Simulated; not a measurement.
Starting geometry of a relaxation of a model of amorphous Si30N42 on hcp Ru (0001), as a machine-learned potential (CHGNet) left it. It is a model cell: composition and starting density were chosen by hand.

```yaml
crystal:
  lattice:
    - [8.16420, 0.00000, 0.00000]
    - [0.00000, 9.42721, 0.00000]
    - [0.00000, 0.00000, 19.56420]
  atoms:
    - { symbol: Ru, position: [0.15953, 0.06018, 0.00994] }
    - { symbol: Ru, position: [0.96292, 0.29981, 0.02134] }
    - { symbol: Ru, position: [0.14143, 0.56035, 0.01781] }
    - { symbol: Ru, position: [0.97141, 0.81591, 0.01126] }
    - { symbol: Ru, position: [0.47852, 0.06155, 0.01626] }
    - { symbol: Ru, position: [0.30945, 0.31292, 0.01898] }
    - { symbol: Ru, position: [0.47501, 0.56798, 0.00363] }
    - { symbol: Ru, position: [0.29453, 0.80413, 0.00641] }
    - { symbol: Ru, position: [0.82113, 0.05734, 0.99160] }
    - { symbol: Ru, position: [0.64015, 0.31758, 0.01418] }
    - { symbol: Ru, position: [0.82669, 0.56236, 0.02070] }
    - { symbol: Ru, position: [0.63869, 0.82647, 0.00243] }
    - { symbol: Ru, position: [0.98000, 0.14375, 0.12897] }
    - { symbol: Ru, position: [0.13945, 0.40584, 0.12794] }
    - { symbol: Ru, position: [0.98338, 0.66415, 0.13254] }
    - { symbol: Ru, position: [0.14850, 0.90834, 0.12298] }
    - { symbol: Ru, position: [0.31223, 0.15480, 0.12812] }
    - { symbol: Ru, position: [0.47895, 0.41057, 0.12622] }
    - { symbol: Ru, position: [0.31706, 0.65371, 0.12374] }
    - { symbol: Ru, position: [0.47418, 0.90012, 0.12229] }
    - { symbol: Ru, position: [0.65341, 0.15411, 0.11929] }
    - { symbol: Ru, position: [0.81004, 0.40666, 0.13267] }
    - { symbol: Ru, position: [0.65021, 0.65994, 0.11800] }
    - { symbol: Ru, position: [0.80844, 0.91450, 0.11585] }
    - { symbol: Ru, position: [0.14743, 0.08053, 0.24061] }
    - { symbol: Ru, position: [0.98425, 0.32639, 0.23793] }
    - { symbol: Ru, position: [0.15513, 0.57834, 0.23683] }
    - { symbol: Ru, position: [0.97610, 0.84394, 0.23647] }
    - { symbol: Ru, position: [0.48384, 0.08248, 0.23351] }
    - { symbol: Ru, position: [0.31531, 0.33424, 0.23567] }
    - { symbol: Ru, position: [0.48966, 0.58739, 0.22892] }
    - { symbol: Ru, position: [0.30978, 0.82960, 0.23814] }
    - { symbol: Ru, position: [0.80067, 0.07754, 0.23936] }
    - { symbol: Ru, position: [0.65064, 0.32143, 0.23741] }
    - { symbol: Ru, position: [0.81560, 0.58073, 0.23777] }
    - { symbol: Ru, position: [0.65643, 0.83183, 0.23129] }
    - { symbol: Ru, position: [0.97154, 0.16782, 0.34931] }
    - { symbol: Ru, position: [0.15326, 0.41329, 0.34896] }
    - { symbol: Ru, position: [0.00215, 0.68100, 0.34292] }
    - { symbol: Ru, position: [0.15675, 0.92649, 0.35292] }
    - { symbol: Ru, position: [0.32073, 0.16989, 0.34820] }
    - { symbol: Ru, position: [0.48712, 0.43135, 0.33985] }
    - { symbol: Ru, position: [0.32532, 0.66683, 0.34679] }
    - { symbol: Ru, position: [0.49671, 0.92191, 0.34319] }
    - { symbol: Ru, position: [0.63349, 0.17543, 0.36002] }
    - { symbol: Ru, position: [0.82486, 0.41445, 0.35270] }
    - { symbol: Ru, position: [0.65636, 0.67339, 0.34389] }
    - { symbol: Ru, position: [0.81077, 0.92105, 0.35980] }
    - { symbol: Si, position: [0.35765, 0.26507, 0.67225] }
    - { symbol: Si, position: [0.56034, 0.49501, 0.76365] }
    - { symbol: Si, position: [0.70570, 0.88220, 0.47098] }
    - { symbol: Si, position: [0.59709, 0.07117, 0.79345] }
    - { symbol: Si, position: [0.20721, 0.95984, 0.63110] }
    - { symbol: Si, position: [0.10252, 0.21298, 0.45356] }
    - { symbol: Si, position: [0.75701, 0.30725, 0.85992] }
    - { symbol: Si, position: [0.07838, 0.73176, 0.73680] }
    - { symbol: Si, position: [0.41155, 0.33253, 0.86555] }
    - { symbol: Si, position: [0.08527, 0.91153, 0.86653] }
    - { symbol: Si, position: [0.83408, 0.59612, 0.43533] }
    - { symbol: Si, position: [0.70779, 0.73999, 0.67645] }
    - { symbol: Si, position: [0.23015, 0.47841, 0.55287] }
    - { symbol: Si, position: [0.41221, 0.38532, 0.45043] }
    - { symbol: Si, position: [0.08574, 0.39489, 0.68804] }
    - { symbol: Si, position: [0.11925, 0.36661, 0.92744] }
    - { symbol: Si, position: [0.44739, 0.88793, 0.90566] }
    - { symbol: Si, position: [0.03836, 0.76799, 0.52554] }
    - { symbol: Si, position: [0.33283, 0.93303, 0.48312] }
    - { symbol: Si, position: [0.77726, 0.29524, 0.46014] }
    - { symbol: Si, position: [0.88789, 0.06198, 0.56976] }
    - { symbol: Si, position: [0.61294, 0.58650, 0.53397] }
    - { symbol: Si, position: [0.72661, 0.24538, 0.67289] }
    - { symbol: Si, position: [0.92218, 0.99362, 0.72231] }
    - { symbol: Si, position: [0.44245, 0.82009, 0.72685] }
    - { symbol: Si, position: [0.25369, 0.61724, 0.85794] }
    - { symbol: Si, position: [0.87819, 0.50109, 0.59000] }
    - { symbol: Si, position: [0.54431, 0.01319, 0.60174] }
    - { symbol: Si, position: [0.10961, 0.19724, 0.80431] }
    - { symbol: Si, position: [0.94418, 0.48456, 0.81086] }
    - { symbol: N, position: [0.37813, 0.70396, 0.91490] }
    - { symbol: N, position: [0.80063, 0.25398, 0.94299] }
    - { symbol: N, position: [0.72910, 0.48040, 0.82028] }
    - { symbol: N, position: [0.33997, 0.82925, 0.40896] }
    - { symbol: N, position: [0.93127, 0.18783, 0.50622] }
    - { symbol: N, position: [0.20779, 0.35969, 0.48522] }
    - { symbol: N, position: [0.04220, 0.54752, 0.73650] }
    - { symbol: N, position: [0.38721, 0.48580, 0.81482] }
    - { symbol: N, position: [0.88870, 0.80926, 0.71457] }
    - { symbol: N, position: [0.20677, 0.87334, 0.55086] }
    - { symbol: N, position: [0.67784, 0.64617, 0.96023] }
    - { symbol: N, position: [0.89179, 0.36155, 0.65053] }
    - { symbol: N, position: [0.14108, 0.75761, 0.82052] }
    - { symbol: N, position: [0.92400, 0.91524, 0.92613] }
    - { symbol: N, position: [0.23949, 0.07465, 0.44207] }
    - { symbol: N, position: [0.42110, 0.52738, 0.52282] }
    - { symbol: N, position: [0.46890, 0.38390, 0.94682] }
    - { symbol: N, position: [0.72490, 0.62299, 0.60930] }
    - { symbol: N, position: [0.77484, 0.45615, 0.51459] }
    - { symbol: N, position: [0.05008, 0.02259, 0.79404] }
    - { symbol: N, position: [0.19570, 0.26332, 0.73126] }
    - { symbol: N, position: [0.06217, 0.59575, 0.57228] }
    - { symbol: N, position: [0.93776, 0.29861, 0.81358] }
    - { symbol: N, position: [0.65964, 0.70026, 0.46846] }
    - { symbol: N, position: [0.07768, 0.51933, 0.87956] }
    - { symbol: N, position: [0.23002, 0.24642, 0.87258] }
    - { symbol: N, position: [0.86912, 0.89100, 0.53463] }
    - { symbol: N, position: [0.56158, 0.66441, 0.73166] }
    - { symbol: N, position: [0.70379, 0.13328, 0.60259] }
    - { symbol: N, position: [0.24543, 0.39589, 0.62957] }
    - { symbol: N, position: [0.55094, 0.34105, 0.70033] }
    - { symbol: N, position: [0.01638, 0.69480, 0.44700] }
    - { symbol: N, position: [0.24562, 0.96270, 0.92075] }
    - { symbol: N, position: [0.56854, 0.25394, 0.45577] }
    - { symbol: N, position: [0.36365, 0.09326, 0.63336] }
    - { symbol: N, position: [0.24054, 0.82345, 0.69380] }
    - { symbol: N, position: [0.57180, 0.22050, 0.83935] }
    - { symbol: N, position: [0.75057, 0.10134, 0.73450] }
    - { symbol: N, position: [0.48081, 0.92254, 0.80331] }
    - { symbol: N, position: [0.57115, 0.87643, 0.65961] }
    - { symbol: N, position: [0.01605, 0.03911, 0.64345] }
    - { symbol: N, position: [0.52683, 0.95496, 0.51750] }
```

Method: PBE, scalar-relativistic without spin-orbit coupling (plane waves to 420 eV, PAW). Sampling: a 2×2×1 Γ-centred mesh; Fermi-Dirac width 0.1 eV; no spin polarisation. The cell may change along c alone.

Neighbours within Ru-Ru 3.21 Å, Ru-Si 2.83 Å, Ru-N 2.39 Å, Si-Si 2.60 Å, Si-N 2.16 Å, N-N 1.70 Å count as bonded. Two cations that share two anions don't count as bonded, nor two that share one unless they lie closer than Ru-Ru 3.12 Å, Ru-Si 2.75 Å, Si-Si 2.38 Å.

### Question
What does the relaxation do?

### Answer
The energy falls by 31 meV/atom in 24 steps, and the largest force component goes from 1.81 to 0.030 eV/Å. The calculation finished and met its thresholds. The volume changes by -0.8 %, to 1493.7 Å³ (the energy change holds a step of up to some meV/atom where a fresh plane-wave basis is taken at the new cell). Stress components of up to 2.4 GPa stay. Mean coordination at one set of cut-offs (metal atoms count anions alone where O, N, F or Cl are present; crystal and film together): Ru 0.46 to 0.50, Si 4.17 to 4.13, N 3.17 to 3.21.

### Question
Which 6 atoms move most, and how (Å, apart from the cell's own change and a common shift)?

### Answer

| atom | dx | dy | dz |
|---|---|---|---|
| N92 | 0.42 | 0.48 | 0.23 |
| N111 | 0.34 | -0.02 | -0.05 |
| Ru48 | -0.08 | 0.01 | -0.27 |
| Si65 | 0.20 | -0.17 | -0.05 |
| Ru9 | -0.14 | 0.15 | 0.14 |
| Si59 | 0.03 | -0.22 | 0.09 |
